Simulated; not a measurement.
## TaSe₂ (P6₃/mmc, No. 194; undistorted form, which takes a superstructure on cooling)

The numbers are results of PBE-D3(BJ) (plane waves, PAW), not measurements.

Settings: plane-wave cutoff 500 eV, scalar-relativistic PAW data made under PBE.

Cell (relaxed at this level):

```yaml
crystal:
  lattice:
    - [1.71228, -2.96576, 0.00000]
    - [1.71228, 2.96576, 0.00000]
    - [0.00000, 0.00000, 12.36028]
  atoms:
    - { symbol: Ta, position: [0.00000, 0.00000, 0.25000] }
    - { symbol: Ta, position: [0.00000, 0.00000, 0.75000] }
    - { symbol: Se, position: [0.33333, 0.66667, 0.11418] }
    - { symbol: Se, position: [0.66667, 0.33333, 0.61418] }
    - { symbol: Se, position: [0.66667, 0.33333, 0.88582] }
    - { symbol: Se, position: [0.33333, 0.66667, 0.38582] }
```

```yaml
equilibrium_volume_per_atom: 20.92 Å³/atom
lattice_parameter_a: 3.425 Å
c axis length: 12.360 Å
```

Spin–orbit coupling is not included.

The computed numbers hold no vibrational or temperature effects.

The result took around 7 core-minutes (rough).

The program is an electronic-structure code.
